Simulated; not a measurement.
Base system: CuI in the zinc blende structure (space group F-43m, No. 216; a = 5.939 Å).

The change: a hydrostatic pressure of 15 GPa.

Levels (PAW): PBEsol (420 eV, without spin-orbit coupling); PBEsol+SOC (420 eV, with spin-orbit coupling).

The geometry is relaxed with PBEsol.

- PBEsol lowest conduction level above the VBM at special points: Γ 1.78 eV; X 2.03 eV; L 2.25 eV; K 2.63 eV
- PBEsol valence-band top at Γ: 0.00, 0.00, 0.00 eV

Problem. What does PBEsol+SOC give at this geometry for the lowest conduction level above the VBM at special points, valence-band top at Γ and hole mass?

Solution. The lowest conduction level above the VBM at special points changes from Γ 1.78 eV; X 2.03 eV; L 2.25 eV; K 2.63 eV to Γ 1.57 eV; X 1.81 eV; L 2.04 eV; K 2.40 eV; the valence-band top at Γ (three highest Kramers pairs, from the VBM) becomes 0.00, 0.00, -0.64 eV (PBEsol: 0.00, 0.00, 0.00 eV); the hole mass (degenerate bands, along [100]) is 0.17, 0.56 mₑ (at Γ). The threefold valence maximum splits by Δso ≈ 0.64 eV.

Single points use the geometry relaxed with PBEsol. Differences between runs with and without spin-orbit coupling are approximate. With I present, leaving out spin-orbit coupling can change the band edges. The levels and masses belong to the bands next to the band gap. Load acts through the strain it causes; cell and atoms are relaxed under it. Effective masses come from finite differences of ±0.01 Å⁻¹. No phonon test of stability was made. Tetrahedral semiconductors of this kind turn to denser phases somewhere between about 1 and 50 GPa; those were not computed, so compressed cells here can lie past the real transition. The runs without spin-orbit coupling are not spin-polarised.
